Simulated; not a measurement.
# Sr2SnO4, pressure series

Take Sr2SnO4 (space group I4/mmm, No. 139) as the base.

```yaml
crystal:
  lattice:
    - [-2.02946, 2.02946, 6.26032]
    - [2.02946, -2.02946, 6.26032]
    - [2.02946, 2.02946, -6.26032]
  atoms:
    - { symbol: Sr, position: [0.64602, 0.64602, 0.00000] }
    - { symbol: Sr, position: [0.35398, 0.35398, 0.00000] }
    - { symbol: Sn, position: [0.00000, 0.00000, 0.00000] }
    - { symbol: O, position: [0.83542, 0.83542, 0.00000] }
    - { symbol: O, position: [0.16458, 0.16458, 0.00000] }
    - { symbol: O, position: [0.50000, 0.00000, 0.50000] }
    - { symbol: O, position: [0.00000, 0.50000, 0.50000] }
```

Cell and atoms are relaxed at each pressure.

Computed with DFT with PBEsol, PAW potentials and a 420 eV plane-wave cutoff, no SOC.

```json
[
 {"pressure (GPa)": "-2", "volume per atom (Å³/atom)": "14.988"},
 {"pressure (GPa)": "-1", "volume per atom (Å³/atom)": "14.858"},
 {"pressure (GPa)": "0", "volume per atom (Å³/atom)": "14.734"},
 {"pressure (GPa)": "3", "volume per atom (Å³/atom)": "14.394"},
 {"pressure (GPa)": "7", "volume per atom (Å³/atom)": "?"},
 {"pressure (GPa)": "15", "volume per atom (Å³/atom)": "13.359"},
 {"pressure (GPa)": "30", "volume per atom (Å³/atom)": "12.470"},
 {"pressure (GPa)": "75", "volume per atom (Å³/atom)": "10.865"},
 {"pressure (GPa)": "100", "volume per atom (Å³/atom)": "10.287"}
]
```

**Question.** Fit the third-order Birch–Murnaghan form P(V) = (3B₀/2)[(V₀/V)^(7/3) − (V₀/V)^(5/3)]·[1 + (3/4)(B₀′ − 4)((V₀/V)^(2/3) − 1)] (squares taken in P) to the rows shown and predict the withheld row.

**Answer.** Least squares on the printed values gives V₀ = 14.733 Å³/atom, B₀ = 124 GPa, B₀′ = 4.5; this predicts 14.007 Å³/atom, and the run gives 14.001 Å³/atom, 0.006 lower.

Load acts through the strain it causes; cell and atoms are relaxed under it. No phonon test of stability was made. Competing high-pressure phases were not computed.
